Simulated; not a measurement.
# Cost against accuracy: kpoints.mp_grid.grid for the (001) slab of SiC (cut from a parent of space group no. 216; 12 atoms in the cell)

Cell: a = 3.1412 Å, b = 4.4424 Å, c = 27.9735 Å, α = 90.00°, β = 90.00°, γ = 135.00°.

Method: PBE, PAW files (plane waves).

Base settings: basis.ecutwfc = 420 eV; kpoints.mp_grid.grid = 12 12 1; hamiltonian.xc = pbe; hamiltonian.pseudopotentials = {kind: paw} (the program's default PAW files); scf.occupations.method = cold; scf.occupations.width = 0.1 eV; efield.axis = 3; efield.dipole_correction = true.

Misses are taken against the tightest run, 36 36 1, which need not be fully converged itself. The energy is the free energy per atom.

The count of work is k-points × plane waves × bands × iterations; it is no time, and leaves out set-up, grids and terms that scale otherwise. Core times come from one kind of shared machine and are given to one figure; runs under 30 s give none.

The starting cell comes from a database of computed structures (which also holds hypothetical and non-ambient phases and stackings), without a prior relaxation at this level. The slab is cut from that crystal, and its faces are unrelaxed. Its lattice was rescaled in the plane by a random factor within 2.5 % of one. Spin polarisation is off, though cut faces can carry moments; the slab shows no gap. In the base run, forces exceed 1 eV/Å.

The runs (kpoints.mp_grid.grid): 1 1 1 (width narrowed by the program to 0.0682 eV) | 4 4 1 | 5 5 1 | 6 6 1 | 7 7 1 | 8 8 1 | 10 10 1 | 12 12 1 | 14 14 1 | 16 16 1 | 19 19 1 | 23 23 1 | 29 29 1 | 36 36 1.

### Question
Which is the coarsest setting among those run that, with all tighter ones, holds the energy within 5 meV/atom of the reference, and what does it save?

### Answer
5 5 1, off by 4.5 meV/atom; it needs 0.038 of the reference's count of work.

### Question
Which is the coarsest setting among those run that, with all tighter ones, holds the energy within 0.5 meV/atom of the reference, and what does it save?

### Answer
10 10 1, off by 0.10 meV/atom; it needs 0.16 of the reference's count of work and about 0.3 of the reference's time. The coarser 7 7 1 also lies inside, but a setting between leaves the range again, so that is luck.

### Question
What does the step from 4 4 1 to 8 8 1 buy?

### Answer
It takes the miss in the energy from 19 to 0.55 meV/atom, for 2.3 times the count of work.

| kpoints.mp_grid.grid | energy less reference (meV/atom) | largest difference in the force on any atom (eV/Å) | count of work / reference | core time / reference (rough) |
|---|---|---|---|---|
| 1 1 1 (width narrowed by the program to 0.0682 eV) | 2568.48 | 2.323 | 0.0042 | – |
| 4 4 1 | 18.51 | 0.111 | 0.028 | – |
| 5 5 1 | 4.54 | 0.181 | 0.038 | – |
| 6 6 1 | 1.91 | 0.079 | 0.053 | – |
| 7 7 1 | -0.12 | 0.028 | 0.047 | – |
| 8 8 1 | 0.55 | 0.047 | 0.065 | – |
| 10 10 1 | -0.10 | 0.024 | 0.16 | 0.3 |
| 12 12 1 | -0.14 | 0.020 | 0.13 | 0.1 |
| 14 14 1 | 0.09 | 0.017 | 0.17 | 0.2 |
| 16 16 1 | 0.04 | 0.014 | 0.24 | 0.3 |
| 19 19 1 | 0.03 | 0.004 | 0.30 | 0.3 |
| 23 23 1 | -0.01 | 0.002 | 0.35 | 0.4 |
| 29 29 1 | 0.00 | 0.002 | 0.62 | 0.6 |
| 36 36 1 | 0.00 | 0.000 | 1.0 | 1 |

Left out of this page: 1 run of the series failed or unconverged.

Keys are those of the program.
